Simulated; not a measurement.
We consider Be₅Au (F-43m, No. 216), described by PBE (PAW).

Run with plane-wave cutoff 520 eV, scalar-relativistic PAW data made under PBE.

Computed at the level's own relaxed cell.

Q: Estimate the equilibrium volume per atom and lattice constant a that the calculation returns.

A: 
* **equilibrium volume per atom**: 9.52 Å³/atom
* **lattice constant a**: 6.113 Å

Spin–orbit coupling is not included; it can shift volumes and moduli of such heavy elements.

The computed numbers hold no vibrational or temperature effects.

It cost very roughly 5 core-minutes of CPU time.
